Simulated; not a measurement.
Start from GeO2 in the rutile structure (space group P4_2/mnm, No. 136; a = 4.488 Å, c = 2.905 Å). Axes: x, y, z lie along a, b, c of the conventional cell.

Structures relaxed with PBE/PAW, no spin-orbit coupling.

Base:

Simulated powder pattern, Cu Kα, λ = 1.54184 Å (kinematic, ideal powder, no thermal factors, no anomalous dispersion; the 14 strongest lines at most, above 2 %, up to 2θ = 90°):

| 2θ (°) | I/Imax (%) | hkl |
|---|---|---|
| 28.12 | 100 | (110) |
| 36.86 | 62 | (101) |
| 40.19 | 16 | (200) |
| 42.18 | 7.9 | (111) |
| 45.18 | 3.0 | (210) |
| 55.67 | 62 | (211) |
| 58.14 | 16 | (220) |
| 64.11 | 7.5 | (002) |
| 65.81 | 12 | (310) |
| 70.86 | 20 | (301) |
| 71.43 | 13 | (112) |
| 78.43 | 5.4 | (202) |
| 84.73 | 9.6 | (321) |
| 86.81 | 3.9 | (400) |

After one change:

Simulated powder pattern, Cu Kα, λ = 1.54184 Å (kinematic, ideal powder, no thermal factors, no anomalous dispersion; the 14 strongest lines at most, above 2 %, up to 2θ = 90°):

```csv
2θ (°),I/Imax (%)
28.12,100
37.68,59
40.19,16
42.91,7.5
45.18,3.0
56.27,60
58.14,17
65.81,12
66.31,6.7
71.38,20
73.51,12
80.46,5.0
85.23,9.5
86.81,3.9
```

### Question
What was done to the base?
A. uniaxial strain ε_zz = −2.95 %
B. strain tensor (xx, yy, zz, yz, xz, xy) = (−0.46, +0.62, +0.37, +1.58, −1.25, +0.14) %
C. uniaxial strain ε_yy = −0.91 %
D. strain tensor (xx, yy, zz, yz, xz, xy) = (−1.45, +0.60, −0.86, −1.68, −1.45, +0.39) %

### Answer
A, uniaxial strain ε_zz = −2.95 %. Its volume per atom is 9.46 Å³ against 9.75 Å³, and its space group is P4_2/mnm (No. 136).

Whether these cells are dynamically stable was not tested.
